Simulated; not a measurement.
**PdIn: energy against strain**

PdIn (CsCl type, Pm-3m, 18.071 Å³/atom at rest, cube axes along x, y and z) under a strain ε along a cube axis (axis z), the other axes held. PBE in a plane-wave DFT program (PAW, default set), 420 eV, 17×17×17 Γ-centred mesh, Fermi-Dirac smearing 0.10 eV; ions are relaxed within the symmetry of each cell.

Here s stands for strain and y for E less E0.

```
strain (%)  E less E0 (meV/atom)
----------  --------------------
-1.50                       1.47
-1.00                       0.61
-0.50                       0.12
0.00                        0.00
0.50                        0.22
1.00                        0.78
1.50                        1.66
3.00                           ?
```

Taking a parabola for y over the 7 complete rows: Least squares gives y = -0.002 + 0.0721·s + 0.6967·s². Residuals (row less fit): 0.013, -0.013, -0.016, 0.002, 0.012, 0.013, -0.014; standard error 0.016 (degrees of freedom: 4). Twice the quadratic coefficient over the volume, 2 × 0.6967 meV × 10⁴ × 0.1602 / 18.071 Å³, is the elastic constant C11 = 124 ± 1.3 GPa.

Question: Predict the withheld y at s = 3.00 from the fit, and compare with the calculation.

Answer: y = -0.002 + 0.0721 × 3.0 + 0.6967 × 3.0² = 6.485 meV/atom. The calculation gives 6.14 meV/atom, 0.345 meV/atom below the prediction (5.6 % of the range of y in the table). The row lies outside the fitted rows, so this is an extrapolation. From the scatter of the fitted rows alone, a prediction at this place has a standard error of 0.063 meV/atom, so the miss is 5.5 times that.

One order more, fitted to all 13 runs of the series, follows each within 0.01, so the miss is the next term of a smooth law. In a metal these values are sensitive to mesh and smearing; energies are taken to zero smearing, stresses follow the free energy. Rows are the converged runs of the series near zero and its far end; series whose fitted rows scatter by over a few per cent of the range, as at a crossing or softening among them, aren't shown in this form. Most that stay on the fit to the last digits aren't either.
